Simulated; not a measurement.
Refining one setting for the (110) slab of Ni3Fe (cut from a parent of space group no. 221; 12 atoms in the cell)

```xyz
12
Lattice="3.5145 0.0000 0.0000 0.0000 4.9703 0.0000 0.0000 0.0000 16.2755" Properties=species:S:1:pos:R:3 pbc="T T T"
Fe     0.0000     2.2772     6.2551
Fe     0.0000     4.7623     8.7653
Fe     0.0000     2.2772    11.2755
Ni     1.7572     1.0346     5.0000
Ni     1.7572     3.5197     5.0000
Ni     0.0000     4.7623     6.2551
Ni     1.7572     3.5197     7.5102
Ni     1.7572     1.0346     7.5102
Ni     0.0000     2.2772     8.7653
Ni     1.7572     1.0346    10.0204
Ni     1.7572     3.5197    10.0204
Ni     0.0000     4.7623    11.2755
```
Moments meant for the start (each program seeds them in its own way; μB, in the order of the atoms Fe Fe Fe Ni Ni Ni Ni Ni Ni Ni Ni Ni): 4.0 4.0 4.0 2.0 2.0 2.0 2.0 2.0 2.0 2.0 2.0 2.0.

Method of the run: PBE, PAW files (plane waves).

The starting cell has typed, rounded lattice constants, without a prior relaxation at this level. The slab is cut from that crystal, and its faces are unrelaxed. Its lattice was rescaled in the plane by a random factor within 2.5 % of one. The magnetic order is the one reached from the typed start; others were not searched systematically. The two faces of this cut differ, and no dipole correction was used. Without a gap this mesh is coarse (it stands for a supercell whose shortest in-plane vector is 15 Å).

Held fixed: kpoints.mp_grid.grid = 5 3 1; hamiltonian.xc = pbe; hamiltonian.pseudopotentials = {kind: paw} (the program's default PAW files); magnetization.spin_polarized = true; scf.occupations.method = gaussian; scf.occupations.width = 0.0037 Ry.

ΔF is the free energy per atom less that of the last row (61.7 Ry).

The magnetic state is not the same in all runs (site moments differ, or a search went on to a lower state), so steps between rows are not convergence errors alone.

These are the values that this program gave, and no reference: magnetic slabs can end in a higher state.

```tsv
basis.ecutwfc	ΔF (meV/atom)	largest force (eV/Å)	size of the net moment (μB/atom)	plane waves	iterations
12.5 Ry	42706.5	6.040	0.13	1459	36
15.4 Ry	11616.1	1.460	1.16	1941	17
18.4 Ry	2655.7	0.783	1.19	2569	16
21.7 Ry	390.9	0.770	1.22	3245	15
24.6 Ry	[?]	0.713	1.23	3965	16
27.9 Ry	[?]	0.711	1.23	4807	17
30.9 Ry	4.4	0.709	1.23	5561	17
35.6 Ry	1.95	0.708	1.23	6863	16
40.1 Ry	0.89	0.708	1.23	8255	16
46.3 Ry	0.40	0.707	1.23	10229	16
54 Ry	0.06	0.707	1.23	12853	17
61.7 Ry	0.00	0.707	1.23	15711	16
```

Fill in the missing entries.


- 24.6 Ry, ΔF (meV/atom): 49.2
- 27.9 Ry, ΔF (meV/atom): 6.6

Keys are those of the program.
